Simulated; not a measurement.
Response to strain in SnO

Consider SnO in the litharge type structure (space group P4/nmm, No. 129; a = 3.770 Å, c = 4.560 Å; layered, stacked along the Cartesian z axis). Axes: x, y, z lie along a, b, c of the conventional cell.

Strains are applied to the cell and any free atomic positions relax; under biaxial strain the out-of-plane vector relaxes too.

The values are results of PBEsol-D3(BJ), no spin-orbit coupling, not measurements.

Notes on the quantities. pressure: mean of the normal stresses, compression positive.

```csv
change,volume per atom,pressure
base,16.20 Å³,0.0 GPa
"biaxial strain −1.52 %, plane normal [001], relaxed out of plane",15.84 Å³,1.9 GPa
"biaxial strain −1.13 %, plane normal [001], relaxed out of plane",15.93 Å³,1.3 GPa
"biaxial strain −0.82 %, plane normal [001], relaxed out of plane",16.01 Å³,0.9 GPa
"biaxial strain −0.37 %, plane normal [001], relaxed out of plane",16.12 Å³,0.4 GPa
isotropic strain −1.78 %,15.35 Å³,3.5 GPa
isotropic strain +0.27 %,16.33 Å³,-0.4 GPa
isotropic strain +4.54 %,18.51 Å³,(withheld)
tensor shear ε_xy = +0.14 %,16.20 Å³,0.0 GPa
tensor shear ε_yz = −2.47 %,16.19 Å³,0.2 GPa
```

Question: Some entries are withheld; estimate them.

Answer: 
- isotropic strain +4.54 %, pressure: -5.9 GPa

At this level the unstrained cell has no gap, though real SnO is a semiconductor; at +4.54 % a gap is open. Where the gap is closed, meshes like the base's 12×12×10 leave anisotropic stresses uncertain by several tenths of a GPa, and small strain energies with them. No phonon test of stability was made. The final runs are not spin-polarised.
